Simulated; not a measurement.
GaP under load (space group I-4m2), r2SCAN with spin-orbit coupling, rigid bands. Condition of this run: uniaxial stress along [001] of 7 GPa (compression positive) (the target of the relaxation). Band gap 0.63 eV, N_c = 1.08e19 cm⁻³ and N_v = 3.62e18 cm⁻³ at 300 K, conductivity masses along x (a = (0.00, 2.80, 2.48) Å; b = (2.80, 0.00, 2.48) Å; c = (2.80, 2.80, 0.00) Å) of 0.235 mₑ (electrons) and 0.376 mₑ (holes). Take k_BT = 0.02585 eV.

Q: What thermal injection velocity √(2k_BT/πm) limits a ballistic channel along the direction named?

A: 1.11e7 cm/s for electrons and 8.77e6 cm/s for holes, a ratio of √(m_h/m_e) = 1.26, for dilute carriers.

Q: What built-in voltage has an abrupt junction with N_A = 1e17 and N_D = 1e18 cm⁻³, all dopants ionised?

A: V_bi = E_g/e − (k_BT/e) ln(N_c N_v/(N_A N_D)) = 0.63 − 0.02585 × 5.97 = 0.48 V, for the computed gap.

Q: Find the intrinsic carrier density and the intrinsic Fermi level.

A: n_i = √(N_c N_v) exp(−E_g/2k_BT) = 6.25e18 × exp(−12.18) = 3.2e13 cm⁻³. The level lies (k_BT/2) ln(N_v/N_c) = -14 meV from mid-gap (positive towards the conduction band). Each 0.1 eV added to the gap lowers n_i by a factor of 6.9.

Rigid bands with the computed gap; masses take one relaxation time for all states. Geometry: cell and atoms relaxed with PBEsol.
